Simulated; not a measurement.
A periodic cell of Mg (hcp) whose third vector is tilted, so that it holds one planar fault; atoms relaxed along the normal.

```yaml
crystal:
  lattice:
    - [3.19633, 0.00000, 0.00000]
    - [0.00000, 5.19443, 0.00000]
    - [2.39725, 0.00000, 16.60862]
  atoms:
    - { symbol: Mg, position: [0.45718, 0.00000, 0.05709] }
    - { symbol: Mg, position: [0.79282, 0.50000, 0.94291] }
    - { symbol: Mg, position: [0.33829, 0.00000, 0.88228] }
    - { symbol: Mg, position: [0.91171, 0.50000, 0.11772] }
    - { symbol: Mg, position: [0.20740, 0.00000, 0.39013] }
    - { symbol: Mg, position: [0.28938, 0.50000, 0.28083] }
    - { symbol: Mg, position: [0.83169, 0.00000, 0.22441] }
    - { symbol: Mg, position: [0.66614, 0.50000, 0.44515] }
    - { symbol: Mg, position: [0.96062, 0.00000, 0.71917] }
    - { symbol: Mg, position: [0.04260, 0.50000, 0.60987] }
    - { symbol: Mg, position: [0.58386, 0.00000, 0.55485] }
    - { symbol: Mg, position: [0.41831, 0.50000, 0.77559] }
```

k-points: Γ-centred 13×8×3 mesh; occupations: Fermi-Dirac, 0.10 eV; spin polarisation not allowed. Scalar-relativistic, no spin-orbit coupling.

By how much is the crystal slipped, and what fault energy does PBE give against the unslipped cell?

On the prismatic {10-10} plane the upper crystal moved by 9/12 of 1/3<11-20>, a shift of (2.40, 0.00) Å; the fault energy is 134 mJ/m² at the held height of the stack.
